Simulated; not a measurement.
Output of an unnamed-code run (abridged):

```
WARN the atoms were moved onto the symmetric positions of the space group found under crystal.symmetry.tolerance 1.0e-5 (fractional …
WARN dft: RAYON_NUM_THREADS=1 ignored (pool sized by the plan → 1); use --threads N
Pseudopotentials: kind: paw
Pseudopotential: Ti, paw, valence charge 12
Pseudopotential: Al, paw, valence charge 3
Crystal: 10 atoms, lattice volume = 362.684 Å³
Basis set: ecut = 420 eV, 7101 PW (Γ), exchange–correlation on 60×54×300 points (8 copies of the dense FFT grid, shifted against one another)
Bands: 48, of which v1, the nominal top of the filled ones, is band 38 counted from 1 (37 counted from 0)
Symmetry: 8 space group operations
Space group: Pmmm (ITA 47), of the structure as read, at distance tolerance 7.1e-5 Å
k-points: 12 of 30
Initial density: superposition of atomic densities (neutral atoms: chi_scale 0, normalization atom), corrected by the library's trained network
Initial wavefunctions: pseudopotential atomic-orbital guess
Eigensolver: davidson
Functional: x = pbe(κ = 0.804, μ = 0.2195149727645171), c = pbe(β = 0.06672455060314922)
SCF iter   1: F=—  HF=-15186.486621 eV  |F-HF|=—  |Δ(HF+E_count)|=         —  Δρ=4.36e-3  dr2=6.26e-1  ethr=1.77e-3  ⟨swp⟩=7.5  Hψ=2593  notcnv=0
all-band conjugate gradients solve this SCF's bands
preconditioner: auto → LDOS
SCF iter   2: F=—  HF=-15186.469091 eV  |F-HF|=—  |Δ(HF+E_count)|=   1.75e-2  Δρ=1.78e-3  dr2=5.86e-2  ethr=8.35e-4  ⟨swp⟩=2.1  Hψ=727  notcnv=0  defer=7
SCF iter   3: F=—  HF=-15186.469456 eV  |F-HF|=—  |Δ(HF+E_count)|=   3.65e-4  Δρ=3.85e-4  dr2=1.03e-3  ethr=7.81e-5  ⟨swp⟩=1.8  Hψ=580  notcnv=0  defer=7
SCF iter   4: F=—  HF=-15186.469446 eV  |F-HF|=—  |Δ(HF+E_count)|=   9.56e-6  Δρ=1.21e-4  dr2=4.91e-5  ethr=1.37e-6  ⟨swp⟩=2.8  Hψ=802  notcnv=0  defer=7
SCF iter   5: F=—  HF=-15186.469536 eV  |F-HF|=—  |Δ(HF+E_count)|=   8.97e-5  Δρ=3.90e-5  dr2=9.11e-6  ethr=6.54e-8  ⟨swp⟩=2.6  Hψ=906  notcnv=0  defer=4
SCF iter   6: F=—  HF=-15186.469538 eV  |F-HF|=—  |Δ(HF+E_count)|=   1.42e-6  Δρ=8.12e-6  dr2=4.25e-7  ethr=1.21e-8  ⟨swp⟩=2.0  Hψ=661  notcnv=0  defer=4
SCF iter   7: F=-15186.469538 eV  HF=-15186.469538 eV  |F-HF|=4.77e-8  |Δ(HF+E_count)|=   3.97e-7  Δρ=3.48e-6  dr2=6.89e-8  ethr=1.33e-10  ⟨swp⟩=14.8  Hψ=2816  notcnv=0
SCF 1 converged in 7 iterations: F = -15186.469538 eV  dr2 = 6.89e-8
SCF converged after 7 iterations
Free energy (F): -15186.469538 eV
Harris-Foulkes:  -15186.469538 eV  (|F-HF|=4.77e-8)
Internal energy: -15186.417679 eV  (E = F + TS)
E sigma→0 (E₀):  -15186.443609 eV
Entropy (-TS):   -0.051859 eV (-5.186 meV/atom)
Fermi energy:    2.797439 eV
--- Per-component energies (eV) ---
  E_band       = -1435.621563
  E_kinetic    = 1467.168509
  E_local      = -39603.079251  (includes V_loc(G=0)·N_el)
  E_nonlocal   = 97.422948
  E_hartree    = 19112.845965
  E_xc         = -680.795459
  E_vxc        = -747.379662  (∫ρ·V_xc dr)
  E_paw        = -7576.952329  (= ΣΔE_a)
  E_vpaw       = -875.449698  (= ΣTr[D̂ρ^β])
  E_aug_tail   = 0.000600  (compensation charges beyond the density's cutoff)
  E_ewald      = 11996.971338
  E_smearing   = -0.051859  (= −TS)
  E_closure    = 0.000000  (closes the sum)
  Σ components = -15186.469538   (vs F -15186.469538, Δ=0.00e0)
--- Forces (eV/Å), atoms counted from 1 ---
  atom   1  Ti     0.00000000     0.00000000     0.44914250
  atom   2  Al     0.00000000     0.00000000     0.16605729
  atom   3  Ti     0.00000000     0.00000000    -0.00302506
  atom   4  Al     0.00000000     0.00000000    -0.33951929
  atom   5  Ti    -0.00000000     0.00000000     0.00000000
  atom   6  Al     0.00000000     0.00000000     0.00000000
  atom   7  Ti     0.00000000     0.00000000     0.00302506
  atom   8  Al     0.00000000     0.00000000     0.33951929
  atom   9  Ti     0.00000000     0.00000000    -0.44914250
  atom  10  Al     0.00000000     0.00000000    -0.16605729
  max |Σ_I F_I| component: 1.11e-16 eV/Å
--- Stress (GPa, compression-positive) ---
       -2.247196       0.000000       0.000000
        0.000000      -3.742534       0.000000
        0.000000       0.000000      -1.577463
  P = ⅓ Tr σ = -2.5224 GPa (-25.224 kbar)
  The stress holds the Pulay correction. Without it, at fixed plane waves, as pw.x and ABINIT print it: P = -2.5413 GPa
--- Band table (eV; the first three rows and the last of 12) ---
  k-point 0: bands = ["-54.2039", "-54.2039", "-53.8136", "-53.7359", "-53.7183", "-30.5997", "-30.5995", "-30.4363", "-30.4363", "-30.4008", "-30.3986", "-30.1977", "-30.1475", "-30.1377", "-30.1216", "-30.1125", "-29.9495", "-29.9251", "-29.8423", [...]
  k-point 1: bands = ["-54.2034", "-54.2034", "-53.8097", "-53.7361", "-53.7223", "-30.6023", "-30.6015", "-30.4355", "-30.4355", "-30.4065", "-30.4042", "-30.1931", "-30.1478", "-30.1443", "-30.1263", "-30.1243", "-29.9439", "-29.9296", "-29.8303", [...]
  k-point 2: bands = ["-54.2025", "-54.2025", "-53.8008", "-53.7366", "-53.7315", "-30.6067", "-30.6064", "-30.4339", "-30.4339", "-30.4164", "-30.4156", "-30.1810", "-30.1661", "-30.1484", "-30.1386", "-30.1356", "-29.9485", "-29.9202", "-29.8282", [...]
  k-point 11: bands = ["-54.2017", "-54.2017", "-53.7949", "-53.7367", "-53.7364", "-30.6091", "-30.6069", "-30.4423", "-30.4423", "-30.4220", "-30.4173", "-30.1810", "-30.1780", "-30.1600", "-30.1591", "-30.1346", "-29.9593", "-29.9017", [...]
```

The structure:

```xyz
10
Lattice="4.0903 0.0000 0.0000 0.0000 4.0222 0.0000 0.0000 0.0000 22.0445" Properties=species:S:1:pos:R:3 pbc="T T T"
Ti     0.0000     3.0167     7.0000
Al     2.0452     1.0056     7.0000
Ti     0.0000     1.0056     9.0111
Al     2.0452     3.0167     9.0111
Ti     0.0000     3.0167    11.0223
Al     2.0452     1.0056    11.0223
Ti     0.0000     1.0056    13.0334
Al     2.0452     3.0167    13.0334
Ti     0.0000     3.0167    15.0445
Al     2.0452     1.0056    15.0445
```

**Question.** What input produced this log?

**Answer.** Other spellings and defaults could give the same log, and not every line can be read from it. The input that was run (DFT, PBE, plane waves, default PAW files):

Unnamed-code input:
```yaml
crystal:
  lattice:
    - [4.090350, 0.000000, 0.000000]
    - [0.000000, 4.022236, 0.000000]
    - [0.000000, 0.000000, 22.044520]
  atoms:
    - { symbol: Ti, position: [0.000000, 0.750000, 0.317539] }
    - { symbol: Al, position: [0.500000, 0.250000, 0.317539] }
    - { symbol: Ti, position: [0.000000, 0.250000, 0.408769] }
    - { symbol: Al, position: [0.500000, 0.750000, 0.408769] }
    - { symbol: Ti, position: [0.000000, 0.750000, 0.500002] }
    - { symbol: Al, position: [0.500000, 0.250000, 0.500002] }
    - { symbol: Ti, position: [0.000000, 0.250000, 0.591231] }
    - { symbol: Al, position: [0.500000, 0.750000, 0.591231] }
    - { symbol: Ti, position: [0.000000, 0.750000, 0.682461] }
    - { symbol: Al, position: [0.500000, 0.250000, 0.682461] }
basis:
  ecutwfc: 420.0
kpoints:
  mp_grid:
    grid: [5, 6, 1]
hamiltonian:
  xc: pbe
  pseudopotentials:
    kind: paw
scf:
  occupations:
    method: gaussian
    width: 0.1
output:
  forces: true
  eigenvalues: true
  stress: true
```

The starting cell has typed, rounded lattice constants, without a prior relaxation at this level. The slab is cut from that crystal, and its faces are unrelaxed. Its lattice was rescaled by up to half a per cent. Spin polarisation is off.

The unnamed code is a first-principles code.
